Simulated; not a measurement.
**1T (CdI2-type) GeI2 (model structure): properties by level of theory**

```csv
level (code),lattice parameter a (Å),lattice parameter c (Å)
LDA,[?],6.649
PBE,4.302,7.756
rVV10,4.297,6.841
HSE06-D3(BJ),[?],[?]
PBE0-D4,4.193,6.801
```

**Question.** Fill in the missing entries.

**Answer.** 
- LDA, lattice parameter a (Å): 4.147
- HSE06-D3(BJ), lattice parameter a (Å): 4.176
- HSE06-D3(BJ), lattice parameter c (Å): 6.720

The program's density-functional and Hartree–Fock values are scalar-relativistic unless marked +SOC, with PAW data made under PBE.

The model structure was built from the CdI2 prototype, the type in which GeI2 is known to crystallise, and its cell and atoms were relaxed at each level.
